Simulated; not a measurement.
NiPt (R-3m, No. 166; start mp-1220052)

All values below come from r²SCAN (PAW).

Numerical settings: plane-wave cutoff 500 eV, 24×24×24 k mesh, Fermi–Dirac smearing 0.1 eV, spin-polarised start, scalar-relativistic PAW data made under PBE.

Cell (relaxed at this level):

NiPt is modelled in the trigonal space group R-3m, hexagonal axes (No. 166), Pearson symbol hR2. Cell: a = 2.7016 Å, b = 2.7016 Å, c = 12.6965 Å, α = 90.00°, β = 90.00°, γ = 120.00°. Ni on 3a is surrounded by 6 Pt at 2.629 Å and 6 Ni at 2.702 Å (cuboctahedral). Pt on 3b sees 6 Ni at 2.629 Å and 6 Pt at 2.702 Å (cuboctahedral). (Neighbours: up to the widest gap in distance over summed covalent radii, below 1.35, at either atom.)
(The calculation used a cell of 2 atoms; values per cell refer to that cell.)

```json
{
  "magnetic moment (largest site, within a sphere)": "1.00 μB",
  "band_gap": "zero (no gap)"
}
```

Note: the magnetic order (ferromagnetic) was assumed, not searched for or taken from measurement; the relaxation could not lower the start's symmetry, so the cell can be a saddle point above a distorted one.

Moments are spin moments.

Spin–orbit coupling is not included.

Static lattice: no zero-point or thermal effects.

It cost around 21 core-minutes (rough) of CPU time.

A start named mp-… is a Materials Project structure, which can be a computed phase never made.
